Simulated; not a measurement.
```xyz
192
Lattice="30.110 0.000 0.000 15.055 21.686 -1.565 0.000 0.000 3.130" Properties=species:S:1:pos:R:3 pbc="T T T"
Al    -0.001     0.005     0.199
N     30.709     1.807     0.207
Al     2.511     1.812     0.303
N      3.108     0.011     0.311
Al    30.112     2.705     1.762
N     30.712     4.506     1.725
Al    32.623     4.513     1.846
N      3.110     2.712     1.878
Al     5.020     0.002     0.434
N      5.619     1.802     0.447
Al     7.532     1.802     0.541
N      8.127     0.000     0.556
Al     5.023     2.703     2.002
N      5.623     4.500     2.038
Al     7.535     4.503     2.143
N      8.130     2.700     2.116
Al     5.027     5.403     0.462
N      5.630     7.193     0.542
Al     7.540     7.203     0.674
N      8.137     5.401     0.595
Al    35.143     8.107     2.096
N     35.745     9.876     2.292
Al     7.535     9.903     2.434
N      8.147     8.109     2.268
Al    10.038     0.001     0.603
N     10.637     1.804     0.607
Al    12.548     1.806     0.605
N     13.142     0.003     0.610
Al    10.041     2.703     2.171
N     10.641     4.504     2.227
Al    12.550     4.507     2.217
N     13.146     2.704     2.170
Al    10.047     5.406     0.666
N     10.645     7.207     0.784
Al    12.552     7.212     0.764
N     13.147     5.409     0.656
Al    10.054     8.115     2.360
N     10.641     9.920     2.558
Al    12.553     9.928     2.528
N     13.145     8.124     2.340
Al    10.042    10.838     1.011
N     10.635    12.639    -1.826
Al    12.552    12.650    -1.864
N     13.151    10.849     0.981
Al    10.035    13.561    -0.234
N     40.744    15.363    -0.042
Al    12.547    15.371    -0.068
N     13.151    13.570    -0.271
Al    15.054     0.005     0.558
N     15.654     1.807     0.550
Al    17.566     1.812     0.454
N     18.163     0.011     0.446
Al    15.057     2.705     2.125
N     15.657     4.506     2.161
Al    17.568     4.513     2.041
N     18.165     2.712     2.008
Al    15.058     5.405     0.612
N     15.656     7.206     0.707
Al    17.565     7.216     0.538
N     18.168     5.417     0.465
Al    15.055     8.112     2.300
N     15.660     9.907     2.493
Al    17.560     9.913     2.267
N     18.172     8.129     2.093
Al    15.065    10.842     0.976
N     15.658    12.635    -1.758
Al    17.569    12.635    -1.699
N     18.176    10.893     0.692
Al    15.065    13.572    -0.181
N     15.636    15.378     0.035
Al    17.548    15.406     0.167
N     18.185    13.644    -0.005
Al    15.042    16.289    -1.527
N     15.643    18.089    -1.413
Al    17.556    18.105    -1.303
N     18.160    16.315    -1.358
Al    15.048    18.992     0.151
N     15.650    20.793     0.204
Al    17.563    20.800     0.298
N     18.160    19.002     0.283
Al    20.075     0.002     0.323
N     20.674     1.802     0.309
Al    22.587     1.802     0.216
N     23.182     0.000     0.201
Al    20.078     2.703     1.885
N     20.678     4.500     1.849
Al    22.590     4.503     1.744
N     23.185     2.700     1.771
Al    20.082     5.403     0.294
N     20.685     7.193     0.214
Al    22.595     7.203     0.083
N     23.192     5.401     0.161
Al    20.088     8.107     1.791
N     20.690     9.876     1.594
Al    22.590     9.903     1.453
N     23.202     8.109     1.619
Al    20.101    10.856     0.035
N     20.676    12.584    -0.797
Al    22.585    12.634    -0.583
N     23.182    10.846    -0.159
Al    20.050    13.607     0.624
N     20.684    15.379     0.547
Al    22.595    15.369     0.738
N     23.176    13.571     0.968
Al    20.064    16.290    -1.064
N     20.674    18.084    -1.092
Al    22.587    18.081    -0.956
N     23.185    16.282    -0.831
Al    20.072    18.988     0.451
N     20.673    20.788     0.447
Al    22.585    20.786     0.550
N     23.181    18.985     0.611
Al    25.093     0.001     0.153
N     25.692     1.804     0.149
Al    27.603     1.806     0.151
N     28.197     0.003     0.146
Al    25.096     2.703     1.715
N     25.696     4.504     1.660
Al    27.605     4.507     1.670
N     28.201     2.704     1.717
Al    25.102     5.406     0.090
N     25.700     7.207    -0.028
Al    27.607     7.212    -0.008
N     28.202     5.409     0.100
Al    25.108     8.115     1.527
N     25.696     9.920     1.329
Al    27.608     9.928     1.359
N     28.200     8.124     1.546
Al    25.097    10.838    -0.255
N     25.690    12.639    -0.548
Al    27.607    12.650    -0.510
N     28.206    10.849    -0.225
Al    25.089    13.561     0.990
N     25.689    15.363     0.798
Al    27.602    15.371     0.825
N     28.206    13.570     1.028
Al    25.095    16.276    -0.787
N     25.687    18.081    -0.897
Al    27.597    18.086    -0.881
N     28.189    16.284    -0.760
Al    25.091    18.984     0.657
N     25.688    20.788     0.609
Al    27.599    20.791     0.616
N     28.193    18.988     0.673
Al    30.113     5.405     0.144
N     30.711     7.206     0.049
Al    32.620     7.216     0.218
N     33.223     5.417     0.291
Al    30.110     8.112     1.587
N     30.715     9.907     1.394
Al    32.615     9.913     1.619
N     33.227     8.129     1.793
Al    30.120    10.842    -0.219
N     30.713    12.635    -0.615
Al    32.624    12.635    -0.675
N     33.231    10.893     0.065
Al    30.120    13.572     0.937
N     30.691    15.378     0.721
Al    32.603    15.406     0.589
N     33.240    13.644     0.761
Al    30.097    16.289    -0.847
N     30.698    18.089    -0.961
Al    32.611    18.105    -1.071
N     33.215    16.315    -1.016
Al    30.103    18.992     0.606
N     30.705    20.793     0.553
Al    32.618    20.800     0.459
N     33.215    19.002     0.473
Al    35.156    10.856     0.722
N     35.731    12.584    -1.577
Al    37.640    12.634    -1.791
N      8.127    10.846     0.915
Al    35.105    13.607     0.132
N     35.738    15.379     0.209
Al    37.650    15.369     0.019
N     38.231    13.571    -0.212
Al    35.119    16.290    -1.310
N     35.729    18.084    -1.282
Al    37.642    18.081    -1.418
N     38.240    16.282    -1.543
Al    35.127    18.988     0.306
N     35.728    20.788     0.309
Al    37.640    20.786     0.206
N     38.236    18.985     0.146
Al    40.150    16.276    -1.587
N     40.742    18.081    -1.477
Al    12.542    18.086    -1.493
N     13.134    16.284    -1.614
Al    40.146    18.984     0.100
N     40.743    20.788     0.147
Al    42.654    20.791     0.141
N     43.248    18.988     0.084
```

Relaxed with PBE.

Task: Which line defects does this cell hold, and where do they run?

Result: AlN (wurtzite), 1/3<11-20> screw dipole: two lines along the third cell vector, Burgers vector (0.00, 0.00, 3.13) Å and its opposite, glide plane prismatic, near (x, y) = (19, 12) Å and (34, 12) Å.
